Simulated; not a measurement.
Consider BeS in the zinc blende structure (space group F-43m, No. 216; a = 4.8683 Å).

Perturbation: full substitution Be → Ba, then cell and atoms are relaxed.

Levels (PAW, earlier PAW set): r2SCAN (500 eV, no spin-orbit coupling); HSE06 (420 eV, spin-orbit coupling left out); HSE06+SOC (420 eV, spin-orbit coupling included).

At the geometry relaxed with r2SCAN, these levels gave the following band gaps, in shuffled order: (a) 3.07 eV, (b) 3.64 eV, (c) 3.59 eV.

Q: Match each gap to its level.

A: (a) r2SCAN; (b) HSE06; (c) HSE06+SOC.

Single points use the geometry relaxed with r2SCAN. The hybrid gap comes from the SCF mesh plus the semilocal run's edge points and a few special points and is an upper bound. The spin-orbit shifts are approximate. No phonon test of stability was made. As relaxed here, BaS is a hypothetical phase, not in the database extracts checked.
